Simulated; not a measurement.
Results of LDA (PAW) for spinel ZnAl₂O₄.

The input as run:

Input:
```yaml
crystal:
  lattice:
    - [0.0, 3.9488747622, 3.9488747622]
    - [3.9488747622, 0.0, 3.9488747622]
    - [3.9488747622, 3.9488747622, 0.0]
  atoms:
    - { symbol: Al, position: [0.625, 0.125, 0.625] }
    - { symbol: Al, position: [0.125, 0.625, 0.625] }
    - { symbol: Al, position: [0.625, 0.625, 0.125] }
    - { symbol: Al, position: [0.625, 0.625, 0.625] }
    - { symbol: Zn, position: [0.0, 0.0, 0.0] }
    - { symbol: Zn, position: [0.25, 0.25, 0.25] }
    - { symbol: O, position: [0.3887288172, 0.8338135485, 0.3887288172] }
    - { symbol: O, position: [0.4161864515, 0.8612711828, 0.8612711828] }
    - { symbol: O, position: [0.3887288172, 0.3887288172, 0.8338135485] }
    - { symbol: O, position: [0.8612711828, 0.4161864515, 0.8612711828] }
    - { symbol: O, position: [0.3887288172, 0.3887288172, 0.3887288172] }
    - { symbol: O, position: [0.8612711828, 0.8612711828, 0.8612711828] }
    - { symbol: O, position: [0.8338135485, 0.3887288172, 0.3887288172] }
    - { symbol: O, position: [0.8612711828, 0.8612711828, 0.4161864515] }
basis:
  ecutwfc: 520
  ecutrho_ratio: 4
  xc_grid: 2
kpoints:
  mp_grid: { grid: [8, 8, 8] }
hamiltonian:
  xc: lda
  dispersion: none
  pseudopotentials: { kind: paw }
scf:
  occupations: { method: fermi_dirac, width: 0.01 }
output:
  forces: true
  stress: true
  eigenvalues: true
relax:
  f_tol: 0.004
  escape_saddle: false
  max_steps: 80
```

From the output:

```
WARN output.stress: scf.convergence.dr2_threshold = 1.6e-8 eV (the default of a walk held to its f_tol) is looser than the 1.4e-9 eV advised for a printed …
Relaxation: its limit of steps is 80 (relax.max_steps)
Crystal: 14 atoms, lattice volume = 123.154 Å³
Basis set: ecut = 520 eV, 3287 PW (Γ), exchange–correlation on 90×90×90 points (8 copies of the dense FFT grid, shifted against one another)
Bands: 56, of which v1, the nominal top of the filled ones, is band 42 counted from 1 (41 counted from 0)
Symmetry: 48 space group operations
Space group: Fd-3m (ITA 227), of the structure as read, at distance tolerance 5.0e-5 Å
k-points: 29 of 512
Functional: x = slater, c = lda
SCF iter   1: F=—  HF=-13004.716358 eV  |F-HF|=—  |Δ(HF+E_count)|=         —  Δρ=1.81e-2  dr2=3.37e-1
SCF iter   2: F=—  HF=-13004.613705 eV  |F-HF|=—  |Δ(HF+E_count)|=   1.03e-1  Δρ=4.32e-3  dr2=1.22e-2
  ...
SCF 1 converged in 7 iterations: F = -13004.608727 eV  dr2 = 4.27e-8
Crystal: 14 atoms, lattice volume = 123.154 Å³
Initial density: handed on by an earlier stage of this run
  ...
SCF iter   3: F=-13004.612271 eV  HF=-13004.612271 eV  |F-HF|=1.86e-8  |Δ(HF+E_count)|=   1.20e-9  Δρ=3.26e-6  dr2=7.51e-9
SCF 4 converged in 3 iterations: F = -13004.612271 eV  dr2 = 7.51e-9
relax step   4: F+E_penalty+E_count = -13004.61227050 eV  Δ(F+E_penalty+E_count) = +2.865e-9 eV  max|allowed force component| = 7.156e-5 eV/Å  Δτ_max = 0.0000 Å  (3 SCF iters, accepted)
SCF converged after 3 iterations
Free energy (F): -13004.612271 eV
Internal energy: -13004.612271 eV  (E = F + TS)
E sigma→0 (E₀):  -13004.612271 eV
Fermi energy:    10.490648 eV
--- Forces (eV/Å), atoms counted from 1 ---
  atom   1  Al     0.00000000    -0.00000000     0.00000000
  atom   2  Al     0.00000000    -0.00000000     0.00000000
  atom   3  Al     0.00000000    -0.00000000    -0.00000000
  atom   4  Al     0.00000000    -0.00000000    -0.00000000
  atom   5  Zn     0.00000000    -0.00000000    -0.00000000
  atom   6  Zn     0.00000000     0.00000000    -0.00000000
  atom   7  O     -0.00007156     0.00007156    -0.00007156
  atom   8  O     -0.00007156     0.00007156     0.00007156
  atom   9  O     -0.00007156    -0.00007156     0.00007156
  atom  10  O      0.00007156    -0.00007156     0.00007156
  atom  11  O      0.00007156     0.00007156     0.00007156
  atom  12  O     -0.00007156    -0.00007156    -0.00007156
  atom  13  O      0.00007156    -0.00007156    -0.00007156
  atom  14  O      0.00007156     0.00007156    -0.00007156
--- Stress (GPa, compression-positive) ---
        9.690074      -0.000000       0.000000
       -0.000000       9.690074      -0.000000
       -0.000000      -0.000000       9.690074
  P = ⅓ Tr σ = 9.6901 GPa (96.901 kbar)
```

The cell is one volume of an energy–volume scan, off the minimum.

The PAW data were made under PBE.

Computing time: about 50 core-seconds (a rough figure).
